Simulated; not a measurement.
Starting structure for the (100) surface of rock-salt TiN, S on half the N sites of the top plane, c(2x2) (bottom of the slab: a bare face, its two planes held).

```yaml
crystal:
  lattice:
    - [3.00301, 3.00301, 0.00000]
    - [-3.00301, 3.00301, 0.00000]
    - [0.00000, 0.00000, 27.00000]
  atoms:
    - { symbol: N, position: [0.00000, 0.00000, 0.30150] }
    - { symbol: N, position: [0.50000, 0.50000, 0.30150] }
    - { symbol: Ti, position: [0.50000, 0.00000, 0.30150] }
    - { symbol: Ti, position: [0.00000, 0.50000, 0.30150] }
    - { symbol: N, position: [0.50000, 0.00000, 0.38014] }
    - { symbol: N, position: [0.00000, 0.50000, 0.38014] }
    - { symbol: Ti, position: [0.00000, 0.00000, 0.38014] }
    - { symbol: Ti, position: [0.50000, 0.50000, 0.38014] }
    - { symbol: N, position: [0.00000, 0.00000, 0.45879] }
    - { symbol: N, position: [0.50000, 0.50000, 0.45879] }
    - { symbol: Ti, position: [0.50000, 0.00000, 0.45879] }
    - { symbol: Ti, position: [0.00000, 0.50000, 0.45879] }
    - { symbol: N, position: [0.50000, 0.00000, 0.53743] }
    - { symbol: N, position: [0.00000, 0.50000, 0.53743] }
    - { symbol: Ti, position: [0.00000, 0.00000, 0.53743] }
    - { symbol: Ti, position: [0.50000, 0.50000, 0.53743] }
    - { symbol: N, position: [0.00000, 0.00000, 0.61608] }
    - { symbol: N, position: [0.50000, 0.50000, 0.61608] }
    - { symbol: Ti, position: [0.50000, 0.00000, 0.61608] }
    - { symbol: Ti, position: [0.00000, 0.50000, 0.61608] }
    - { symbol: S, position: [0.50000, 0.00000, 0.69850] }
    - { symbol: N, position: [0.00000, 0.50000, 0.69850] }
    - { symbol: Ti, position: [0.00000, 0.00000, 0.69850] }
    - { symbol: Ti, position: [0.50000, 0.50000, 0.69850] }
```

Level of theory: PBE (plane waves to 420 eV, PAW).

Slab: 24 atoms, 10.7 Å thick at the start with caps and adatoms (thin: gaps and levels are the slab's own); k 9x9x1, smearing 0.1 eV, dipole-corrected; 8 atoms held, the rest relaxed; symmetry of the start imposed; no spin, no spin-orbit, no U. Held atoms (counted from 1): 1, 2, 3, 4, 5, 6, 7, 8.

### Question
Which atoms move most when this structure relaxes, how far, and what energy is gained?

### Answer
the energy falls by 3.46 eV; 1 S–Ti bonds broke. It is one candidate, not shown to be the stable structure of the face. Moves over a fifth of the largest (Å, atoms counted from 1):

```
atom    Δx    Δy    Δz
----  ----  ----  ----
S21   0.00  0.00  1.05
```

Path of the relaxation:

```tsv
step	E − E_final (eV)	largest force component (eV/Å)
1	3.456	4.526
2	2.153	4.251
3	1.155	3.143
4	0.487	1.690
6	0.026	0.583
7	0.001	0.071
8	0.000	0.042
9	0.000	0.004
```
